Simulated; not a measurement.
Consider PbTiO3 in the cubic perovskite structure (space group Pm-3m, No. 221; a = 3.967 Å). Axes: x, y, z lie along the cube axes.

(Cell as relaxed with PBE.)

Levels (PAW, earlier PAW set): PBE (420 eV, no SOC); r2SCAN (500 eV, scalar-relativistic without spin-orbit coupling).

Each level relaxes its own structure.

```json
[
 {"base": "volume per atom", "PBE": "12.48 Å³", "r2SCAN": "12.19 Å³"},
 {"base": "lattice parameter a", "PBE": "3.967 Å", "r2SCAN": "3.936 Å"},
 {"base": "band gap", "PBE": "1.66 eV", "r2SCAN": "1.93 eV"}
]
```

It is then changed as follows: the cell is compressed by 0.35 % along y with no lateral relaxation, atoms relaxed at fixed cell.

| quantity | PBE | r2SCAN |
|---|---|---|
| hole mass | 0.24 mₑ along k, 0.76 mₑ across (at X) | (withheld) |
| stress (xx, yy, zz, yz, xz, xy; compression positive) | (0.42, 1.01, 0.42, 0.00, 0.00, 0.00) GPa | (withheld) |
| band gap | 1.64 eV | (withheld) |

Problem. Given the PBE results, estimate those of r2SCAN.

Solution. 
- hole mass, r2SCAN: 0.24 mₑ along k, 0.75 mₑ across (at X)
- stress (xx, yy, zz, yz, xz, xy; compression positive), r2SCAN: (0.46, 1.14, 0.46, 0.00, 0.00, 0.00) GPa
- band gap, r2SCAN: 1.91 eV

PBE's band gap lies 0.265 eV below r2SCAN's. Neither level is exact; r2SCAN is the comparison here, not a measurement.

Spin-orbit coupling, missing from the scalar runs, can matter with Pb. The cells carry an imposed strain or load. Masses are band curvatures over ±0.01 Å⁻¹ around the edge. Along k means along the line from Γ to the band edge. Stability against distortions was not tested. All final runs are without spin polarisation. Many cubic perovskites are stable only at high temperature; tilts and polar distortions were not tested. This is not the structure that PbTiO3 has at room temperature and ambient pressure.
